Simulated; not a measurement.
System: V-vacancy pair (V on one host Al site, one Al site vacant) in fcc Al (neutral cell). The step: the V atom itself jumps into the vacancy (V-vacancy distance between ideal sites 2.86 Å throughout); the atom moves 3.10 Å along (0.00, 0.54, 0.54) of the unit cell; the moving atom starts with neighbours Al at 2.72, 4 Al at 2.75, 2 Al at 2.79, 4 Al at 2.80 Å and ends with Al at 2.72, 4 Al at 2.75, 2 Al at 2.79, 4 Al at 2.80 Å. A PBE band (plane-wave PAW, a 3×3×3 k-point mesh shifted by half a step, 32 host sites, 40 SCF runs with any check of the saddle's order, static, no finite-size correction) gives a forward barrier of 1.63 eV. The program found a first-order saddle point. Forms of the defect that were not tried may lie lower.

Single points at the band's start and saddle point can refine it. Rough cost of one point, in units of the band's mean SCF on the same machine:

```
Level                                                          Cost of one point
-------------------------------------------------------------  -----------------
PBE, a 5×5×5 k-point mesh shifted by half a step                         about 4
r2SCAN at 500 eV, a 3×3×3 k-point mesh shifted by half a step            under 2
```

Which of these move the barrier by more than 0.1 eV, and how far does each move it?

PBE, a 5×5×5 k-point mesh shifted by half a step: -0.12 eV; r2SCAN at 500 eV, a 3×3×3 k-point mesh shifted by half a step: +0.15 eV. Each functional is compared with PBE at the same k-points.

The program is an electronic-structure code.
